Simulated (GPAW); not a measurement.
# Worked example: self-consistent single point of a (110) slab of Sr (cut from a parent of space group no. 225; 8 atoms in the cell) in GPAW

Computed with PBE, GPAW PAW datasets PBE (gpaw-data 1.0.1) (plane waves; GPAW).

Input:

```python
from ase import Atoms
from ase.units import GPa
from gpaw import GPAW, PW, FermiDirac

atoms = Atoms(['Sr', 'Sr', 'Sr', 'Sr', 'Sr', 'Sr', 'Sr', 'Sr'],
              cell=[[6.183094, 0.000000, 0.000000],
                    [0.000000, 8.744215, 0.000000],
                    [0.000000, 0.000000, 16.435200]],
              scaled_positions=[[0.000000, 0.625000, 0.434744],
                                [0.500000, 0.375000, 0.304225],
                                [0.500000, 0.875000, 0.304225],
                                [0.000000, 0.125000, 0.434744],
                                [0.000000, 0.125000, 0.695775],
                                [0.500000, 0.875000, 0.565256],
                                [0.500000, 0.375000, 0.565256],
                                [0.000000, 0.625000, 0.695775]],
              pbc=True)

calc = GPAW(mode=PW(550),
            xc='PBE',
            kpts={'size': (4, 3, 1), 'gamma': True},
            occupations=FermiDirac(0.1),
            nbands=-12,
            symmetry={'symmorphic': False, 'tolerance': 0.0005},
            maxiter=120)

atoms.calc = calc

energy = atoms.get_potential_energy()
print('Energy (eV):', round(energy, 6))
forces = atoms.get_forces()
print('Forces (eV/Ang):')
print(forces.round(5))
stress = atoms.get_stress()
print('Stress (GPa, Voigt):', (stress / GPa).round(4))
```

Output, abridged:

```
Input parameters:
  kpts: {gamma: True,
         size: (4, 3, 1)}
  maxiter: 120
  mode: {ecut: 550.0,
         name: pw}
  nbands: -12
  occupations: {fixmagmom: False,
                name: fermi-dirac,
                width: 0.1}
  symmetry: {symmorphic: False,
             tolerance: 0.0005}
  xc: PBE

species:
  Sr:
    name: Strontium
    Z: 38.0
    valence: 10
    core: 28
    charge: 0.0
    file: Sr.PBE.gz

    # Using partial waves for Sr as LCAO basis

Reference energy: -691974.160063  # eV

Spin-paired calculation

Convergence criteria:
 Maximum [total energy] change in last 3 cyles: 0.0005 eV / valence electron
 Maximum integral of absolute [dens]ity change: 0.0001 electrons / valence electron
 Maximum integral of absolute [eigenst]ate change: 4e-08 eV^2 / valence electron
 Maximum number of scf [iter]ations: 120

Symmetries present (total): 2
12 k-points: 4 x 3 x 1 Monkhorst-Pack grid + [1/8,0.000000,0.000000]
6 k-points in the irreducible part of the Brillouin zone
       k-points in crystal coordinates                weights
   0:     0.00000000    0.00000000    0.00000000          1/12
   1:     0.00000000    0.33333333    0.00000000          2/12
   2:     0.25000000    0.00000000    0.00000000          2/12
   3:     0.25000000    0.33333333    0.00000000          4/12
   4:     0.50000000    0.00000000    0.00000000          1/12
   5:     0.50000000    0.33333333    0.00000000          2/12

Wave functions: Plane wave expansion
  Cutoff energy: 550.000 eV
  Number of coefficients (min, max): 26012, 26068
  Pulay-stress correction: 0.000000 eV/Ang^3 (de/decut=0.000000)

Occupation numbers: Fermi-Dirac:
  width: 0.1000  # eV

Eigensolver

Densities:
  Coarse grid: 35*48*90 grid
  Fine grid: 70*96*180 grid
  Total Charge: 0.000000

Density mixing:
  Method: separate
  Backend: pulay
  Linear mixing parameter: 0.05
  old densities: 5
  Damping of long wavelength oscillations: 50

Hamiltonian:
  XC and Coulomb potentials evaluated on a 70*96*180 grid
  External potential:
    NoExternalPotential

XC parameters: PBE with 2 nearest neighbor stencil

Number of atoms: 8
Number of atomic orbitals: 40
Number of bands in calculation: 52
Number of valence electrons: 80
Bands to converge: occupied

Density initialized from atomic densities
  40 bands from LCAO basis set
  12 bands from random numbers

Atomic positions and initial magnetic moments

Positions:
   0 Sr     0.000000    5.465134    7.145105    ( 0.0000,  0.0000,  0.0000)
   1 Sr     3.091547    3.279081    4.999999    ( 0.0000,  0.0000,  0.0000)
   2 Sr     3.091547    7.651188    4.999999    ( 0.0000,  0.0000,  0.0000)
   3 Sr     0.000000    1.093027    7.145105    ( 0.0000,  0.0000,  0.0000)
   4 Sr     0.000000    1.093027   11.435201    ( 0.0000,  0.0000,  0.0000)
   5 Sr     3.091547    7.651188    9.290095    ( 0.0000,  0.0000,  0.0000)
   6 Sr     3.091547    3.279081    9.290095    ( 0.0000,  0.0000,  0.0000)
   7 Sr     0.000000    5.465134   11.435201    ( 0.0000,  0.0000,  0.0000)

Unit cell:
           periodic     x           y           z      points  spacing
  1. axis:    yes    6.183094    0.000000    0.000000    35     0.1767
  2. axis:    yes    0.000000    8.744215    0.000000    48     0.1822
  3. axis:    yes    0.000000    0.000000   16.435200    90     0.1826

  Lengths:   6.183094   8.744215  16.435200
  Angles:   90.000000  90.000000  90.000000

Effective grid spacing dv^(1/3) = 0.1805

     iter     time        total  log10-change:
                         energy   eigst   dens
iter:   1 --:--:--   -10.105206
iter:   2 --:--:--   -11.182984   -0.95  -1.38
iter:   3 --:--:--   -11.512511   -1.51  -1.35
iter:   4 --:--:--   -10.877269   -1.44  -1.32
iter:   5 --:--:--   -10.824527   -2.28  -1.54
iter:   6 --:--:--   -10.935669   -1.95  -1.60
iter:   7 --:--:--   -10.794172   -2.37  -1.62
iter:   8 --:--:--   -10.796951   -3.16  -2.09
iter:   9 --:--:--   -10.778719c  -3.54  -2.07
iter:  10 --:--:--   -10.776513c  -3.57  -2.29
iter:  11 --:--:--   -10.776162c  -4.40  -2.67
iter:  12 --:--:--   -10.775970c  -4.66  -2.71
iter:  13 --:--:--   -10.776371c  -4.79  -2.80
iter:  14 --:--:--   -10.776344c  -4.84  -3.01
   [... 4 lines left out ...]
iter:  19 --:--:--   -10.776185c  -5.90  -3.59
iter:  20 --:--:--   -10.776072c  -5.90  -3.62
iter:  21 --:--:--   -10.776069c  -6.02  -3.81
iter:  22 --:--:--   -10.776071c  -6.15  -3.92
iter:  23 --:--:--   -10.776042c  -6.30  -3.97
iter:  24 --:--:--   -10.776028c  -6.36  -4.08c
iter:  25 --:--:--   -10.776020c  -6.45  -4.18c
iter:  26 --:--:--   -10.776004c  -6.42  -4.24c
iter:  27 --:--:--   -10.775996c  -6.53  -4.58c
iter:  28 --:--:--   -10.775990c  -6.57  -4.62c
iter:  29 --:--:--   -10.775984c  -6.71  -4.67c
   [... 7 lines left out ...]
iter:  37 --:--:--   -10.775959c  -7.31  -5.69c
iter:  38 --:--:--   -10.775958c  -7.29  -5.76c
iter:  39 --:--:--   -10.775957c  -7.27  -5.78c
iter:  40 --:--:--   -10.775956c  -7.21  -5.84c
iter:  41 --:--:--   -10.775955c  -7.37  -5.94c
iter:  42 --:--:--   -10.775954c  -7.42c -5.94c

Converged after 42 iterations.

Dipole moment: (-0.000000, 0.000001, 0.000001) |e|*Ang

Energy contributions relative to reference atoms: (reference = -691974.160063)

Kinetic:        -21.372066
Potential:      +29.451647
External:        +0.000000
XC:             -18.004344
Entropy (-ST):   -0.386643
Local:           -0.657870
SIC:             +0.000000
--------------------------
Free energy:    -10.969276
Extrapolated:   -10.775954

Showing only first 2 kpts
 Kpt  Band  Eigenvalues  Occupancy
  0    38      0.14536    1.98237
  0    39      0.36575    1.85088
  0    40      0.74533    0.43607
  0    41      1.12536    0.01239

  1    38      0.56269    1.26792
  1    39      0.57544    1.20779
  1    40      0.89034    0.12277
  1    41      1.06815    0.02186

Fermi level: 0.61761

Gap: 0.095 eV
Transition (v -> c):
  (s=0, k=4, n=39, [0.50, 0.00, 0.00]) -> (s=0, k=2, n=40, [0.25, 0.00, 0.00])
Direct/indirect transitions are different
Direct gap: 0.173 eV
Transition at: (s=0, k=3, n=39, [0.25, 0.33, 0.00])
Energy (eV): -10.775954

Forces in eV/Ang:
  0 Sr    0.00000   -0.00001    0.07240
  1 Sr    0.00000    0.00000    0.10432
  2 Sr    0.00000    0.00000    0.10431
  3 Sr    0.00000    0.00001    0.07239
  4 Sr    0.00000    0.00000   -0.10432
  5 Sr    0.00000   -0.00000   -0.07238
  6 Sr    0.00000   -0.00000   -0.07239
  7 Sr    0.00000   -0.00000   -0.10433

Stress tensor:
     0.004304     0.000000     0.000000
     0.000000     0.001972    -0.000000
     0.000000    -0.000000     0.002210
Stress (GPa, Voigt): [ 0.6896  0.316   0.354  -0.      0.      0.    ]
```

The run converged in 42 iterations. GPAW prints stress with tension positive.

The starting cell comes from a database of computed structures (which also holds hypothetical and non-ambient phases and stackings), without a prior relaxation at this level. The slab is cut from that crystal, and its faces are unrelaxed. Its lattice was rescaled in the plane by a random factor within 2.5 % of one. The log's line on a gap gives a spacing of levels on this mesh, which the program prints for metals too.

Cost on one core of a shared machine: roughly 5 min.
